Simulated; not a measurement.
Response to strain in ZnS

Base system: ZnS in the zinc blende structure (space group F-43m, No. 216; a = 5.297 Å). Axes: x, y, z lie along the cube axes.

Strains are applied to the cell and any free atomic positions relax; under biaxial strain the out-of-plane vector relaxes too.

All numbers come from Kohn–Sham DFT with the LDA functional, run with PAW and 420 eV plane waves, no spin-orbit coupling.

Candidates:
(a) biaxial strain −3.00 %, plane normal [001], relaxed out of plane
(b) biaxial strain −2.00 %, plane normal [001], relaxed out of plane
(c) biaxial strain +1.00 %, plane normal [001], relaxed out of plane
(d) biaxial strain −1.50 %, plane normal [001], relaxed out of plane
(e) biaxial strain +2.00 %, plane normal [001], relaxed out of plane

Task: Order them by out-of-plane strain, lowest first.

Result: (e) biaxial strain +2.00 %, plane normal [001], relaxed out of plane (-2.49 %), (c) biaxial strain +1.00 %, plane normal [001], relaxed out of plane (-1.24 %), (d) biaxial strain −1.50 %, plane normal [001], relaxed out of plane (+1.81 %), (b) biaxial strain −2.00 %, plane normal [001], relaxed out of plane (+2.40 %), (a) biaxial strain −3.00 %, plane normal [001], relaxed out of plane (+3.58 %)

Stability against distortions was not tested.
